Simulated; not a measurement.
Quick settings and what they miss: LaO₂ (P2_1/m, 6 atoms in the cell)

Self-consistent single point.

```
CELL_PARAMETERS angstrom
      4.20632     0.00000     0.00000
      0.00000     3.84204     0.00000
     -1.07314     0.00000     6.12158
ATOMIC_POSITIONS crystal
  La 0.80470 0.75000 0.19946
  La 0.19530 0.25000 0.80054
  O  0.17309 0.75000 0.54551
  O  0.82691 0.25000 0.45449
  O  0.25542 0.75000 0.03086
  O  0.74458 0.25000 0.96914
```

Method of the run: PBEsol, PAW files made with PBE (plane waves).

Base settings: basis.ecutwfc = 30.9 Ry; kpoints.mp_grid.grid = 6 6 4; hamiltonian.xc = pbesol; hamiltonian.pseudopotentials = {kind: paw} (the program's default PAW files); scf.occupations.method = gaussian; scf.occupations.width = 0.02 Ry.

Tight run (finer mesh or higher cutoff; not a proven limit): basis.ecutwfc: 30.9 Ry → 43.4 Ry; kpoints.mp_grid.grid: 6 6 4 → 9 9 6; scf.convergence.dr2_threshold: default (1e-07 eV) → 1e-09 eV. It gave Fermi level (on the code's own zero) 7.30 eV; pressure 3.83 GPa; largest force (vector length) 1.160 eV/Å.

Quick runs, as changes from the base:
- A: the base itself
- B: basis.ecutwfc: 30.9 Ry → 24.6 Ry; kpoints.mp_grid.grid: 6 6 4 → 2 2 2; kpoints.mp_grid.shift: default → 0.5 0.5 0.5; scf.convergence.dr2_threshold: default (1e-07 eV) → 0.001 eV
- C: basis.ecutwfc: 30.9 Ry → 18.4 Ry; kpoints.mp_grid.grid: 6 6 4 → 1 1 1; scf.convergence.dr2_threshold: default (1e-07 eV) → 0.001 eV
- D: basis.ecutwfc: 30.9 Ry → 21.7 Ry; kpoints.mp_grid.grid: 6 6 4 → 4 4 4
- E: basis.ecutwfc: 30.9 Ry → 15.4 Ry; kpoints.mp_grid.grid: 6 6 4 → 2 2 2; scf.occupations.method: gaussian → cold; scf.occupations.width: 0.02 Ry → 0.0367 Ry; kpoints.mp_grid.shift: default → 0.5 0.5 0.5

Energies are extrapolated to zero smearing width, which holds to low order in the width alone.

The count of work is k-points × plane waves × bands × iterations; it is no time. 

Pressures in the table are the program's without its Pulay estimate, at a fixed set of plane waves; the tight run's value above holds the estimate.

The starting cell comes from a database of computed structures (which also holds hypothetical and non-ambient phases and stackings), without a prior relaxation at this level. Its lattice was rescaled by a random factor within 2.5 % of one. In the base run, with a pressure of about 4 GPa the cell is away from its equilibrium volume at this level. In the base run, forces exceed 1 eV/Å.

```tsv
run	energy less tight (meV/atom)	pressure less tight (GPa)	largest miss in a force vector (eV/Å)	count of work / tight
A	2.3	-0.28	0.004	0.20
B	51.1	-6.55	0.288	0.0039
C	898.6	-54.38	2.896	0.0013
D	281.7	-16.52	0.091	0.069
E	3306.3	-110.04	0.639	0.0028
```

Among the runs at the tight run's level, the energy misses run from 2.3 to 3306.3 meV/atom.

Left out of this page: 1 run of the series outside the window shown, repeating another row's setting, or not comparable.

Keys are those of the program.
